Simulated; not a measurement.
Base system: InP in a hypothetical hexagonal structure (space group P6_422, 6 atoms a cell, each atom with four neighbours of the other element). Axes: x lies along a and z along c of the hexagonal cell.

Method: PBE/PAW, no SOC.

Base values:

| Property | Result |
|---|---|
| Pressure | 0.0 GPa |
| Shortest interatomic distance | 2.612 Å |
| Band gap | zero |

Now apply this change: uniaxial strain ε_xx = −1.24 %, all other strain components held at zero, atoms relaxed at fixed cell.

Question: Estimate the effect on the pressure.

Answer: The pressure goes from zero to 0.8 GPa.

Question: Estimate the effect on the energy relative to the base.

Answer: The energy grows by 1.2 meV/atom.

Question: Estimate the effect on the largest internal atomic displacement.

Answer: The largest internal atomic displacement comes out as 0.005 Å.

Question: What happens to the shortest interatomic distance?

Answer: The shortest interatomic distance shrinks by 0.015 Å, from 2.612 Å to 2.597 Å.

Question: Estimate the effect on the band gap.

Answer: The band gap is still zero.

Both runs used a 9×9×4 k-mesh and 0.05 eV Fermi–Dirac smearing. Each relaxation kept the symmetry of its starting cell; stability was not tested. The base is a generated model structure; InP need not exist in this form. A zero or small gap at this level can be the functional's error rather than a property of the material.
